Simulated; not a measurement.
**PBE against PBEsol: GaN, holes 1.0×10^22 cm⁻³**

Start from GaN in the wurtzite structure (space group P6_3mc, No. 186; a = 3.219 Å, c = 5.244 Å).

(Cell as relaxed with PBE.)

Levels (PAW, earlier PAW set): PBE (420 eV, no spin-orbit coupling); PBEsol (420 eV, no spin-orbit coupling).

Each level relaxes its own structure.

```tsv
base	PBE	PBEsol
volume per atom	11.76 Å³	11.37 Å³
lattice parameter a	3.219 Å	3.183 Å
band gap	1.71 eV	1.88 eV
```

Modification: holes 1.0×10^22 cm⁻³, on a uniform background at fixed cell.

| quantity | PBE | PBEsol |
|---|---|---|
| shift of the gap caused by the change | +0.24 eV | (withheld) |
| gap between the host's bands | 1.95 eV | (withheld) |
| Fermi level relative to the doped band's edge (positive inside the band; to 0.05 eV) | +0.55 eV | (withheld) |

Q: Predict the PBEsol column.

A: 
- shift of the gap caused by the change, PBEsol: +0.23 eV
- gap between the host's bands, PBEsol: 2.10 eV
- Fermi level relative to the doped band's edge (positive inside the band; to 0.05 eV), PBEsol: +0.55 eV

PBE's gap between the host's bands lies 0.155 eV below PBEsol's; the two agree on the Fermi level from band edge. Neither level is exact; PBEsol is the comparison here, not a measurement.

Carriers are added with a uniform compensating background; total energy and stress of such cells depend on the potential's zero and are not compared; many-body gap narrowing is missing at this level. No phonon test of stability was made.
